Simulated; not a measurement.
```
BaHfO3
1.0
    4.20611     0.00000     0.00000
    0.00000     4.20611     0.00000
    0.00000     0.00000     4.20608
Ba Hf O
1 1 3
Direct
  0.50000   0.50000   0.99798
  0.00000   0.00000   0.49799
  0.00000   0.50000   0.49802
  0.50000   0.00000   0.49802
  0.00000   0.00000   0.99801
```

Levels: band masses from PBE, rigid bands; dielectric response from LDA in a smaller cubic cell (4.12 Å).

### Question
How strongly do carriers couple to polar optical modes here, and can a simple formula turn that coupling into a mobility at 300 K?

### Answer
electrons: mass 0.52 mₑ, α = 2.0, intermediate coupling to a stiff mode, where neither simple mobility formula holds; holes: mass 2.2 mₑ, α = 4.1, intermediate coupling to a stiff mode, where neither simple mobility formula holds (ε∞ 4.8, static ε 47, LO 62 meV).

Model: isotropic Fröhlich coupling of one parabolic band to one effective longitudinal optical (LO) phonon, from the dielectric constants and phonon modes at the zone centre, chosen so that α equals the sum over the polar modes. Acoustic, nonpolar, intervalley and impurity scattering are left out, and they lower the mobility further; with several valleys or bands the averaged mass is a rough stand-in. Semilocal functionals tend to overestimate ε∞, which makes α low and the mobility high.

Computed structure with no diffraction record at hand here (it may be known, metastable or hypothetical): BaHfO3 (Pm-3m). Spin-orbit coupling is left out of the band masses.
